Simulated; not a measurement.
Time series of an NVE run of composition Si2Mo, cell Si32Mo16, first heated far above this temperature, then brought to it, at a temperature that wasn't checked against the liquidus, so perhaps supercooled [in the run: it was liquid; density 4.85 g/cm³]. All values below come from PBE (plane waves, PAW). Free energies are counted from the first row's. On the run's last frame a denser k-mesh moved the forces by 0.077 eV/Å rms, the static pressure by 0.07 GPa and the free energy by 3 meV/atom, which is about how far such values are converged.

```
t (fs)  F − F0 (eV)  E_kin (eV)  P (GPa)
------  -----------  ----------  -------
0.0           0.000      14.232     1.33
99.0         -1.381      15.618     1.43
198.0        -0.744      14.977     2.11
297.0        -2.413      16.644    -2.35
396.0        -1.591      15.825    -0.31
495.0        -1.172      15.406     0.49
594.0        -1.813      16.045    -1.97
693.0        -2.018      16.250    -1.03
792.0        -1.334      15.566    -0.58
891.0        -0.995      15.223    -1.23
990.0         0.163      14.065     2.65
1089.0       -2.076      16.309    -2.46
1188.0        1.613      12.624    -1.89
1287.0       -3.206      17.437    -1.38
1386.0       -1.334      15.567    -0.12
1485.0       -2.494      16.726    -3.11
1584.0       -1.641      15.874    -1.64
1683.0        1.264      12.968     1.79
1782.0        0.154      14.080     1.65
1881.0       -1.646      15.880     1.47
1980.0       -0.772      15.004    -1.71
2079.0       -0.327      14.554     0.45
2178.0        0.842      13.392     2.96
2277.0       -2.224      16.450    -0.32
2376.0       -0.073      14.307     0.50
2475.0        0.264      13.970     0.85
2574.0       -1.646      15.880    -1.25
2673.0        0.075      14.162    -0.74
2772.0       -1.396      15.629    -0.36
2871.0       -0.357      14.587    -1.54
2970.0       -1.520      15.751     0.26
3069.0       -0.849      15.080     0.20
3168.0       -1.254      15.486    -3.95
3267.0       -0.386      14.621     2.33
3366.0        0.264      13.971    -1.80
3465.0       -0.669      14.903    -1.86
3564.0       -2.759      16.989    -1.30
3663.0       -0.411      14.643     1.61
3762.0        1.208      13.026     2.68
3861.0        1.009      13.226     0.38
3960.0       -1.670      15.903     0.37
4059.0       -0.024      14.260     1.47
4158.0       -0.051      14.286    -2.65
4257.0        1.542      12.696    -0.47
4356.0        0.918      13.316    -0.43
4455.0        0.725      13.507     0.94
4554.0       -0.751      14.982     1.39
4653.0       -2.818      17.050     0.42
4752.0        0.579      13.652    -0.10
4851.0       -0.513      14.745    -1.00
4950.0       -1.778      16.011    -2.71
5049.0       -2.895      17.125    -0.95
5148.0       -3.851      18.081    -0.43
5247.0       -0.474      14.709     0.70
5346.0       -1.753      15.987    -1.17
5445.0       -2.127      16.361    -2.28
5544.0       -0.352      14.582     0.69
5643.0       -1.006      15.240    -0.02
5742.0       -1.103      15.336     0.21
5841.0       -1.731      15.967     0.61
5940.0       -2.249      16.477    -2.48
6039.0       -2.425      16.656    -0.44
6138.0       -1.532      15.764     0.62
6237.0       -1.002      15.233    -0.41
6336.0        0.071      14.162     0.90
6435.0       -0.224      14.458    -0.91
6534.0       -1.709      15.938    -2.86
6633.0       -0.745      14.972     0.36
6732.0        0.265      13.965    -1.65
6831.0       -1.248      15.475     1.81
```

Question: Estimate the mean temperature and pressure of the run and judge its energy conservation.

Answer: With 3N − 3 = 141 degrees of freedom, T = 2⟨E_kin⟩/((3N − 3)k_B) = 2488 ± 16 K over all steps; mean pressure -0.31 ± 0.18 GPa; F + E_kin drifts by 0.00 meV/atom per ps, negligible against the kinetic energy.
